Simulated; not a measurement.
For PbI₂ (R-3m, No. 166, 6 atoms in the cell; start COD 9009143), PBE (PAW) gives:

```
Item                       Result
-------------------  ------------
lattice constant a        4.674 Å
lattice parameter c      46.896 Å
bulk modulus B0          2.23 GPa
cohesive energy      2.53 eV/atom
```

**Question.** What does r²SCAN (PAW) give for the same quantities?

**Answer.** 
- lattice constant a: 4.628 Å (decreases by 1.0 %)
- lattice parameter c: 43.933 Å (falls by 6.3 %)
- bulk modulus: 7.83 GPa (grows by 250 %)
- cohesive energy: 2.55 eV/atom (is nearly the same)

Changes are worked out from the printed values.

Unless a cell is named, each level is at its own relaxed cell (PBE 49.29, r²SCAN 45.26 Å³/atom).

Levels without +SOC leave out spin–orbit coupling, which shifts energies and cells of such heavy elements.

Caveats: the bulk modulus is −V dP/dV from two relaxed cells at ±2 % in volume (PBE, r²SCAN); the relaxation could not lower the start's symmetry, so the cell can be a saddle point above a distorted one (PBE, r²SCAN). The program's density-functional and Hartree–Fock values are scalar-relativistic unless marked +SOC, with PAW data made under PBE.
